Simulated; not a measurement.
Consider the following.

End structure of monolayer 1H MoSe2:

```xyz
3
Lattice="3.3199 0.0000 0.0000 -1.6600 2.8751 0.0000 0.0000 0.0000 22.5000" Properties=species:S:1:pos:R:3 pbc="T T T"
Mo     0.0000     1.9167    11.2500
Se     1.6600     0.9584    12.9189
Se     1.6600     0.9584     9.5811
```

Model: 3-atom slab, 6x6x1 mesh, Fermi-Dirac 0.025 eV, dipole correction, single point; on the structure that PBE left under its start's symmetry; no spin, no spin-orbit, no U.

Problem. What is the computed highest filled level below the top vacuum level (HSE06, at the PBE geometry)?

Solution. 5.72 eV

Problem. Predict the gap of the slab on its k-mesh from HSE06, at the PBE geometry.

Solution. 1.89 eV
